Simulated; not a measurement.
Effect of biaxial strain −1.78 %, plane normal [001] on BaH₂

Base system: BaH2 (space group P-3m1, No. 164; a = 4.089 Å, c = 3.502 Å). Axes: x lies along a and z along c of the hexagonal cell.

It is then changed as follows: compressive biaxial strain of 1.78 % in the plane normal to [001], as in epitaxy on a mismatched substrate; the out-of-plane cell vector and the atoms relax.

Computed with r2SCAN+rVV10, PAW, 500 eV (scalar-relativistic without spin-orbit coupling). Γ-centred 9×9×9 mesh, Fermi–Dirac width 0.05 eV.

```tsv
quantity	base	changed	shift
volume per atom	16.90 Å³	16.05 Å³	-0.85 Å³
space group	P-3m1 (No. 164)	P-3m1 (No. 164)	–
shortest interatomic distance	257.7 pm	247.9 pm	-9.8 pm
energy relative to the base (free energy F)	0 meV/atom	+2.5 meV/atom	+2.5 meV/atom
pressure	0.00 GPa	0.96 GPa	+0.96 GPa
band gap	1.15 eV	0.98 eV	-0.17 eV
gap character	direct at Γ	direct at Γ	–
width of the top valence band	2.83 eV	3.16 eV	+0.34 eV
electron mass (principal values)	0.30, 1.5, 1.5 mₑ	0.30, 1.3, 1.3 mₑ	–
out-of-plane strain	–	-1.56 %	–
ratio −ε⊥/ε∥	–	-0.88	–
mean in-plane stress (compression positive)	–	+1.4 GPa	–
```

Final structure (turned so that z lies along the plane normal):

```
CELL_PARAMETERS angstrom
      4.01602     0.00000     0.00000
      2.00801     3.47798     0.00000
      0.00000     0.00000     3.44681
ATOMIC_POSITIONS crystal
  Ba 0.00000 0.00000 0.00000
  H  0.33333 0.33333 0.37291
  H  0.66667 0.66667 0.62709
```

Effective masses come from finite differences of ±0.01 Å⁻¹. One number stands for values within 4 % of each other. Relaxations can't break the symmetry they start with, and stability was not tested. BaH2 in this structure type is a model phase that may not exist.
